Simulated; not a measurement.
We look at the surface energy of the Pb(111) slab, the mean of its two faces. Reaction: 8 Pb (fcc) → cell A.

Cell A: a slab of Pb (fcc, Fm-3m) cut along (111), 8 atoms, hexagonal cell of 3.51 Å (10.6 Å²), symmetry P-3m1, 20.0 Å thick under 16 Å of vacuum, in-plane vectors held at the crystal's; planes from bottom to top: Pb × 8; all atoms within 0.5 Å of the crystal's sites, so no reconstruction; spin state with PBE: run without spin, k-point mesh 15×15×1.
```yaml
crystal:
  lattice:
    - [3.50663, 0.00000, 0.00000]
    - [-1.75332, 3.03683, 0.00000]
    - [0.00000, 0.00000, 36.04392]
  atoms:
    - { symbol: Pb, position: [0.00000, 0.00000, 0.22289] }
    - { symbol: Pb, position: [0.33333, 0.66667, 0.29956] }
    - { symbol: Pb, position: [0.66667, 0.33333, 0.38025] }
    - { symbol: Pb, position: [0.00000, 0.00000, 0.46014] }
    - { symbol: Pb, position: [0.33333, 0.66667, 0.53986] }
    - { symbol: Pb, position: [0.66667, 0.33333, 0.61975] }
    - { symbol: Pb, position: [0.00000, 0.00000, 0.70044] }
    - { symbol: Pb, position: [0.33333, 0.66667, 0.77711] }
```

Reference: Pb (fcc, Fm-3m), 1 atom in the cell, a perfect crystal on lattice vectors that match the other cells', k-point mesh 15×15×16 on the run's own vectors.

All numbers come from an electronic-structure code, plane waves with PAW, the program's default PAW set, cutoff 420 eV, 500 eV for r2SCAN. The structures are at rest with PBE+D3(BJ), within the held lattices; other levels are single points on them. Neutral cells; Fermi-Dirac smearing of at most 0.10 eV in the solids, energies taken to zero width. The lattices are those relaxed with PBE+D3(BJ), so at other levels the solids can be strained, which adds to the spread. Static lattices, no vibrational contributions. No structure search was made; lower ones may exist. Spin-orbit coupling is left out. No correction for cell size.

Give the value at the level r2SCAN+D4.

0.39 J/m², for 8 Pb (fcc) → cell A.

List the value at the remaining levels and say how far they part.


| Level | value (J/m²) | less r2SCAN+D4 |
|---|---|---|
| PBE+D3(BJ) | 0.52 | 0.13 |

The levels span 0.13 J/m², from r2SCAN+D4 (0.39) to PBE+D3(BJ) (0.52).
